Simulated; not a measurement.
Start of a relaxation of bcc Nb (0 0 1) on rutile SnO2 (1 1 0) (film strained to the substrate, started from cuts of the bulks and a machine-learned relaxation; slabs Sn8O16 and Nb12, which can lie off the formulas), prepared with a machine-learned potential:

```yaml
crystal:
  lattice:
    - [6.82701, 0.00000, 0.00051]
    - [0.00000, 3.23842, 0.00451]
    - [2.27774, -1.31400, 24.49233]
  atoms:
    - { symbol: Sn, position: [0.48304, 0.03396, 0.07793] }
    - { symbol: Sn, position: [0.97884, 0.53004, 0.09462] }
    - { symbol: O, position: [0.95636, 0.05143, 0.14611] }
    - { symbol: O, position: [0.68731, 0.53339, 0.08404] }
    - { symbol: O, position: [0.27657, 0.53338, 0.08743] }
    - { symbol: O, position: [0.00553, 0.01026, 0.03693] }
    - { symbol: Sn, position: [0.92715, 0.08654, 0.23245] }
    - { symbol: Sn, position: [0.43143, 0.58350, 0.22055] }
    - { symbol: O, position: [0.41123, 0.10443, 0.27530] }
    - { symbol: O, position: [0.12227, 0.58464, 0.22728] }
    - { symbol: O, position: [0.73549, 0.58494, 0.22800] }
    - { symbol: O, position: [0.45420, 0.06340, 0.16654] }
    - { symbol: Sn, position: [0.38462, 0.13663, 0.36012] }
    - { symbol: Sn, position: [0.88085, 0.64174, 0.37233] }
    - { symbol: O, position: [0.86537, 0.16317, 0.42620] }
    - { symbol: O, position: [0.57677, 0.63835, 0.36452] }
    - { symbol: O, position: [0.18998, 0.63844, 0.36477] }
    - { symbol: O, position: [0.89917, 0.11988, 0.31726] }
    - { symbol: Sn, position: [0.83684, 0.19931, 0.51549] }
    - { symbol: Sn, position: [0.34385, 0.68625, 0.49755] }
    - { symbol: O, position: [0.33087, 0.20596, 0.55527] }
    - { symbol: O, position: [0.04585, 0.69403, 0.50636] }
    - { symbol: O, position: [0.63750, 0.69348, 0.50474] }
    - { symbol: O, position: [0.35840, 0.16773, 0.44614] }
    - { symbol: Nb, position: [0.66793, 0.65186, 0.69432] }
    - { symbol: Nb, position: [0.17445, 0.65130, 0.69244] }
    - { symbol: Nb, position: [0.93339, 0.10964, 0.63081] }
    - { symbol: Nb, position: [0.44491, 0.15029, 0.62571] }
    - { symbol: Nb, position: [0.62606, 0.69852, 0.82955] }
    - { symbol: Nb, position: [0.12487, 0.70228, 0.82908] }
    - { symbol: Nb, position: [0.89958, 0.17557, 0.76151] }
    - { symbol: Nb, position: [0.39741, 0.17817, 0.76199] }
    - { symbol: Nb, position: [0.57498, 0.70890, 0.96362] }
    - { symbol: Nb, position: [0.08153, 0.78617, 0.96235] }
    - { symbol: Nb, position: [0.85032, 0.21969, 0.89833] }
    - { symbol: Nb, position: [0.35325, 0.22253, 0.89787] }
```

Method: PBE (plane waves to 420 eV, PAW). Spin–orbit coupling is left out; the runs are not spin-polarised. Its k-point mesh 5×10×1, Fermi–Dirac width 0.05 eV.

Held fixed: cell quantities a, b, gamma; free forces relaxed under 0.04 eV/Å.

What does it relax into, and how much energy is released?

The energy falls by 1.573 eV, and the end has space group P1.

```yaml
crystal:
  lattice:
    - [6.82360, -0.00287, 0.21550]
    - [-0.00122, 3.23739, 0.08177]
    - [3.04847, -0.72990, 24.35194]
  atoms:
    - { symbol: Sn, position: [0.50490, 0.13230, 0.07343] }
    - { symbol: Sn, position: [0.00071, 0.63157, 0.09189] }
    - { symbol: O, position: [0.96165, 0.13327, 0.14197] }
    - { symbol: O, position: [0.72157, 0.63211, 0.07169] }
    - { symbol: O, position: [0.29885, 0.63250, 0.08561] }
    - { symbol: O, position: [0.05140, 0.13150, 0.02512] }
    - { symbol: Sn, position: [0.92629, 0.13555, 0.22839] }
    - { symbol: Sn, position: [0.43346, 0.63539, 0.21902] }
    - { symbol: O, position: [0.40248, 0.13684, 0.27509] }
    - { symbol: O, position: [0.12328, 0.63538, 0.22350] }
    - { symbol: O, position: [0.73632, 0.63546, 0.22503] }
    - { symbol: O, position: [0.47195, 0.13396, 0.16328] }
    - { symbol: Sn, position: [0.34727, 0.13846, 0.36189] }
    - { symbol: Sn, position: [0.84770, 0.63874, 0.36769] }
    - { symbol: O, position: [0.84404, 0.14025, 0.42083] }
    - { symbol: O, position: [0.53802, 0.63872, 0.36872] }
    - { symbol: O, position: [0.15818, 0.63847, 0.36170] }
    - { symbol: O, position: [0.87213, 0.13722, 0.31299] }
    - { symbol: Sn, position: [0.75873, 0.14212, 0.50837] }
    - { symbol: Sn, position: [0.29062, 0.64157, 0.50488] }
    - { symbol: O, position: [0.33288, 0.14291, 0.56519] }
    - { symbol: O, position: [0.03398, 0.64259, 0.56271] }
    - { symbol: O, position: [0.58675, 0.64131, 0.48772] }
    - { symbol: O, position: [0.25561, 0.14015, 0.45449] }
    - { symbol: Nb, position: [0.72513, 0.64310, 0.69274] }
    - { symbol: Nb, position: [0.21979, 0.64262, 0.69766] }
    - { symbol: Nb, position: [0.03677, 0.14443, 0.61985] }
    - { symbol: Nb, position: [0.48171, 0.14341, 0.63196] }
    - { symbol: Nb, position: [0.64039, 0.63601, 0.83142] }
    - { symbol: Nb, position: [0.14619, 0.63548, 0.83270] }
    - { symbol: Nb, position: [0.93209, 0.14078, 0.75996] }
    - { symbol: Nb, position: [0.43834, 0.13973, 0.76276] }
    - { symbol: Nb, position: [0.58221, 0.63055, 0.96218] }
    - { symbol: Nb, position: [0.04215, 0.63013, 0.96604] }
    - { symbol: Nb, position: [0.85108, 0.13263, 0.89633] }
    - { symbol: Nb, position: [0.35353, 0.13258, 0.90067] }
```
